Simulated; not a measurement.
Relaxation of the outer planes of the (0001) surface of hcp Co, ferromagnetic in its 1x1 cell, outermost plane spacing 2.02 Å in the ideal cut.

Level of theory: PBE (plane waves to 420 eV, PAW).

Set-up: 8 atoms, 14.1 Å thick at the start; mesh 17x17x1; 0.1 eV smearing; dipole correction on; all atoms relaxed; held to the start's symmetry, so lower structures may exist; spin-polarised, no spin-orbit, no U.

```tsv
plane	atoms	bulk spacing to the next (Å)	relaxed spacing (Å)	change (%)	rumpling (Å)
1	Co	2.016	1.959	-2.8	0.00
2	Co	2.016	2.046	1.5	0.00
```
